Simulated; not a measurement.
GaP/Ga0.5In0.5P zinc blende (001) superlattice on GaP (the alloy is one fixed pattern in a 16-atom cell, repeated, and so ordered), space group Pma2.

GaP/Ga0.5In0.5P zinc blende (001) superlattice on GaP (the alloy is one fixed pattern in a 16-atom cell, repeated, and so ordered): a = b = 7.788 Å, c = 34.298 Å, α = β = γ = 90.00°. One period holds 6 layers of GaP and 6 of the alloy (a layer is one cation and one anion plane); a and b are held at GaP's, c and the atoms are relaxed.

Method: PBE (plane waves to 420 eV, PAW). No spin–orbit coupling; PBE gaps are too small against experiment. Its k-point mesh 3×3×1, Fermi–Dirac width 0.01 eV.

Problem. List the levels next to the gap at Γ of this cell's own (folded) zone, from the top of the valence band (the table ends after a fixed count of bands, which can cut a degenerate set).

Solution. 
```csv
band,E − E_v (eV)
v4,-0.284
v3,-0.265
v2,-0.050
v1,0.000
c1,1.135
c2,1.218
c3,1.349
c4,1.379
```
